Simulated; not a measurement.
Start from HfO₂ (space group Pca2_1, No. 29; a = 5.294 Å, b = 5.070 Å, c = 5.102 Å).

Structures relaxed with PBE, no spin-orbit coupling, earlier PAW set.

Base:

Simulated powder pattern, Mo Kα, λ = 0.71073 Å (kinematic, ideal powder, no thermal factors, no anomalous dispersion; the 10 strongest lines at most, above 2 %, up to 2θ = 40°):

```tsv
2θ (°)	I/Imax (%)	hkl
13.72	100	(111)
15.43	14	(200)
16.02	15	(002)
16.12	13	(020)
22.31	16	(202)
22.38	15	(220)
22.80	17	(022)
25.92	14	(311)
26.64	19	(113)
26.77	18	(131)
```

Modification: full substitution Hf → Mg; the structure is relaxed again.

How do the reflections move or split?


Simulated powder pattern, Mo Kα, λ = 0.71073 Å (kinematic, ideal powder, no thermal factors, no anomalous dispersion; the 10 strongest lines at most, above 2 %, up to 2θ = 40°):

| 2θ (°) | d (Å) | I/Imax (%) | hkl |
|---|---|---|---|
| 15.05 | 2.713 | 100 | (111) |
| 20.61 | 1.986 | 94 | (220) |
| 25.57 | 1.606 | 22 | (311) |
| 25.67 | 1.600 | 22 | (131) |
| 26.49 | 1.551 | 42 | (202) |
| 26.54 | 1.548 | 39 | (022) |
| 29.22 | 1.409 | 15 | (400) |
| 29.40 | 1.400 | 11 | (040) |
| 39.88 | 1.042 | 15 | (422) |
| 39.99 | 1.039 | 12 | (242) |

The indices refer to each structure's own conventional cell; one index is shown for lines that coincide. The space group is now Cmce (No. 64).

No phonon test of stability was made. As relaxed here, MgO2 is a hypothetical phase, not in the database extracts checked. The final runs are not spin-polarised. This is not the structure that HfO2 has at room temperature and ambient pressure.
